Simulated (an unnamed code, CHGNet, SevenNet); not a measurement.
YGe (Cmcm, No. 63, 4 atoms in the cell; start mp-9971): properties by level of theory

```tsv
level (code)	equilibrium volume per atom (Å³/atom)	enthalpy of formation (eV/atom)
CHGNet-r²SCAN	23.04	-1.043
SevenNet-l3i5	22.99	-0.909
r²SCAN (unnamed code)	22.73	___
r²SCAN+rVV10 (unnamed code)	22.51	___
```

Q: Some entries are withheld; supply them.

A: 
- r²SCAN (unnamed code), enthalpy of formation (eV/atom): -0.996
- r²SCAN+rVV10 (unnamed code), enthalpy of formation (eV/atom): -1.026

Caveats: the relaxation could not lower the start's symmetry, so the cell can be a saddle point above a distorted one (CHGNet-r²SCAN, SevenNet-l3i5, r²SCAN, r²SCAN+rVV10). The unnamed code's density-functional and Hartree–Fock values are scalar-relativistic unless marked +SOC, with PAW data made under PBE.

The crystal itself was run without spin with r²SCAN, r²SCAN+rVV10; a magnetic state was not tried in these runs.

The computed numbers hold no vibrational or temperature effects.

A start named mp-… is a Materials Project structure, which need not be a measured phase.
